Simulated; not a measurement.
# A computed series for RbHgF3: element substitutions

The reference is RbHgF3 in the cubic perovskite structure (space group Pm-3m, No. 221).

```yaml
crystal:
  lattice:
    - [4.53412, 0.00000, 0.00000]
    - [0.00000, 4.53412, 0.00000]
    - [0.00000, 0.00000, 4.53412]
  atoms:
    - { symbol: Rb, position: [0.00000, 0.00000, 0.00000] }
    - { symbol: Hg, position: [0.50000, 0.50000, 0.50000] }
    - { symbol: F, position: [0.50000, 0.00000, 0.50000] }
    - { symbol: F, position: [0.00000, 0.50000, 0.50000] }
    - { symbol: F, position: [0.50000, 0.50000, 0.00000] }
```

Each row replaces one element on all its sites; cell and atoms are relaxed.

Level of theory: PBEsol, PAW, 420 eV (no spin-orbit coupling).

```tsv
variant	band gap	lattice parameter a
base	0.44 eV	4.534 Å
F → I	zero	5.903 Å
Rb → H	zero	4.294 Å
Rb → Na	(withheld)	(withheld)
```

Q: Complete the table.

A: 
- Rb → Na, band gap: 0.22 eV
- Rb → Na, lattice parameter a: 4.492 Å

In HgHF3, symmetry holds H at the centre of its cage, 3.04 Å from the nearest F, where it keeps a magnetic moment; free to move, it would be expected to bind to F. Other magnetic orders of HgHF3 were not ruled out. With Hg present, leaving out spin-orbit coupling can change the band edges. Stability against distortions was not tested. As relaxed here, RbHgI3, HgHF3 and NaHgF3 are hypothetical phases, not in the database extracts checked. Spin-polarised in the final run: HgHF3; the other runs are not. Many cubic perovskites are stable only at high temperature; tilts and polar distortions were not tested. The zero or small gap of RbHgI3 and NaHgF3 can change with the level of theory.
